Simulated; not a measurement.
Consider the following.

```
BeSe
1.0
    3.70685     0.00000     0.00000
    1.85343     3.21023     0.00000
    1.85343    -1.07008     2.97539
Be Se
1 1
Direct
  0.00113   0.99944   0.99831
  0.49887   0.25056   0.75169
```

No spin polarisation.

Computed with PBE (PAW; 420 eV plane waves; no spin-orbit coupling). k-mesh 11×11×11 (Γ-centred); smearing 0.05 eV (Fermi–Dirac).

Task: Predict the band gap.

Result: 2.64 eV.

Task: What is the computed mean in-plane stress (compression positive)?

Result: -2.2 GPa.

Task: Predict the smallest direct gap.

Result: 3.98 eV.

Task: Estimate the valence-band top at Γ (three highest levels, from the VBM).

Result: 0.00, -0.11, -0.11 eV.

The cells carry an imposed strain or load. Stability against distortions was not tested. The cell was made from BeSe in the zinc blende structure (space group F-43m, No. 216) by this change: biaxial strain +1.25 %, plane normal [111], relaxed out of plane.
